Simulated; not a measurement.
Start from Te (space group P3_121, No. 152; a = 4.317 Å, c = 5.955 Å; made of chains).

Now apply this change: full substitution Te → Se; the structure is relaxed again.

Levels (PAW, earlier PAW set): PBEsol (420 eV, without spin-orbit coupling); PBEsol+SOC (420 eV, with spin-orbit coupling).

The geometry is relaxed with PBEsol.

| Item | Result |
|---|---|
| PBEsol lowest conduction level above the VBM at special points | H 0.39 eV; A 0.82 eV; L 1.22 eV; M 1.35 eV |
| PBEsol width of the top valence band | 2.58 eV |
| PBEsol gap character | indirect, L–H (83 % along) → H |

With PBEsol+SOC at the same geometry, the lowest conduction level above the VBM at special points goes from H 0.39 eV; A 0.82 eV; L 1.22 eV; M 1.35 eV to H 0.32 eV; A 0.69 eV; L 1.14 eV; M 1.28 eV; the width of the top valence band grows by 0.06 eV (2.58 eV → 2.64 eV); the gap character goes from indirect, L–H (83 % along) → H to indirect, H–K (14 % along) → H.

Single points use the geometry relaxed with PBEsol. The spin-orbit shifts are approximate. Whether these cells are dynamically stable was not tested. No dispersion term is included in the PBEsol runs. The zero or small gap of Te can change with the level of theory.
